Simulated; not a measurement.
Start from ZrN in the rock salt structure (space group Fm-3m, No. 225; a = 4.595 Å; relaxed with 0.1 eV smearing). Axes: x, y, z lie along the cube axes.

(Cell as relaxed with PBE.)

Levels (PAW): PBE (420 eV, no SOC); r2SCAN (500 eV, no SOC).

Each level relaxes its own structure.

| base | PBE | r2SCAN |
|---|---|---|
| volume per atom | 12.13 Å³ | 12.06 Å³ |
| lattice parameter a | 4.595 Å | 4.586 Å |
| band gap | zero | zero |

One thing is altered: the cell is compressed by 2.70 % along x with no lateral relaxation, atoms relaxed at fixed cell.

```csv
quantity,PBE,r2SCAN
"stress (xx, yy, zz, yz, xz, xy; compression positive)","(16.8, 3.1, 3.1, 0.0, 0.0, 0.0) GPa",[?]
energy relative to the base (free energy F),+16 meV/atom,[?]
shortest interatomic distance,2.236 Å,[?]
```

Question: What does r2SCAN give?

Answer: 
- stress (xx, yy, zz, yz, xz, xy; compression positive), r2SCAN: (17.6, 3.3, 3.3, 0.0, 0.0, 0.0) GPa
- energy relative to the base (free energy F), r2SCAN: +17 meV/atom
- shortest interatomic distance, r2SCAN: 2.231 Å

PBE's energy relative to the base lies 0.6 meV/atom below r2SCAN's; PBE's shortest interatomic distance lies 0.0042 Å above r2SCAN's (0.2 %). Neither level is exact; r2SCAN is the comparison here, not a measurement.

The cells carry an imposed strain or load. No phonon test of stability was made. The final runs are not spin-polarised. An odd electron count without spin: ZrN.
